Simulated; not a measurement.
The starting structures come from a database of crystals and need not be the phases stable at ambient conditions.

Inside the gap of an insulator the Bloch states are evanescent, with a wavenumber k + iκ along the transport direction.

Data:

```
CELL_PARAMETERS angstrom
      4.25132     0.00000     0.00000
      0.00000     6.01228     0.00000
      2.12566     3.00614     2.12566
ATOMIC_POSITIONS crystal
  Cs 0.00000 0.00000 0.00000
  F  0.00000 0.50000 0.00000
```

The cell is taken as given.

Transport runs along the normal of the first two printed cell vectors, the (110) plane of the conventional cell.

No gap correction and no spin-orbit coupling; mid-gap is the computed energy nearest the middle.

### Question
State the band gap and the smallest decay constant κ at mid-gap according to r2SCAN.

### Answer
Gap 6.14 eV on a 14×14×14 mesh; κ = 0.456 1/Å, at the zone centre.
